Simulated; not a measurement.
System: Ni(OH)2 (P-3m1, No. 164; cell taken from a computed entry). Method: PBE-D4 (plane waves, PAW).

Run with plane-wave cutoff 500 eV, spin-polarised start, scalar-relativistic PAW data made under PBE.

Computed at the level's own relaxed cell.

**Question.** Predict the equilibrium volume per atom, lattice parameter a and lattice parameter c.

**Answer.** 
* **equilibrium volume per atom**: 7.63 Å³/atom
* **lattice parameter a**: 3.152 Å
* **lattice parameter c**: 4.436 Å

Note: the magnetic order was assumed, not searched for or taken from measurement; the relaxation could not lower the start's symmetry, so the cell can be a saddle point above a distorted one.

The computed numbers hold no vibrational or temperature effects.
